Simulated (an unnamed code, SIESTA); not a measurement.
**Code comparison for ZrTiNi₂ (Amm2, 4 atoms in the cell)**

Self-consistent single point.

```xyz
4
Lattice="4.1003 0.0000 0.0000 0.0000 1.5635 4.8671 0.0000 -1.5635 4.8671" Properties=species:S:1:pos:R:3 pbc="T T T"
Zr     2.0502     0.0000     1.4057
Ti     0.0000     0.0000     8.3911
Ni     0.0000     0.0000     5.6370
Ni     2.0502     0.0000     4.0345
```

Shared settings, as the unnamed code writes them: kpoints.mp_grid.grid = 6 8 8; magnetization.spin_orbit = true; scf.occupations.method = gaussian; scf.occupations.width = 0.1 eV. Potentials and cutoffs stand in the table.

```
code                                                                                                                                                               model  pressure (GPa)  largest force (eV/Å)       cutoff
------  ----------------------------------------------------------------------------------------------------------------------------------------------------------------  --------------  --------------------  -----------
SIESTA  GGA PBEsol with spin-orbit coupling, numerical atomic orbitals TZP, PseudoDojo PBEsol fully relativistic norm-conserving potentials (rewritten from UPF to PSML)               –                 0.252  grid 400 Ry
unnamed                                                                                                         PBEsol with spin-orbit coupling, PAW files made with PBE           -7.93                 0.226      default
```

Size of the force on each atom (eV/Å): Sizes of forces hide their directions.

```tsv
code	Zr1	Ti2	Ni3	Ni4
SIESTA	0.003	0.252	0.233	0.007
unnamed code	0.191	0.226	0.100	0.066
```

A dash marks a value that a program does not give, or that is left out as unsure.

The spread over the programs that give each value: largest force within 0.026 eV/Å. This closeness doesn't hold atom by atom: on Zr, SIESTA gives 0.003 eV/Å and the unnamed code 0.191 eV/Å.

SIESTA uses small atom-centred bases, whose incompleteness enters pressures, forces and empty levels differently from a plane-wave cutoff.

The starting cell comes from a database of computed structures (which also holds hypothetical and non-ambient phases and stackings), without a prior relaxation at this level. Its lattice was rescaled by a random factor within 2.5 % of one.

Keys are those of the unnamed code.
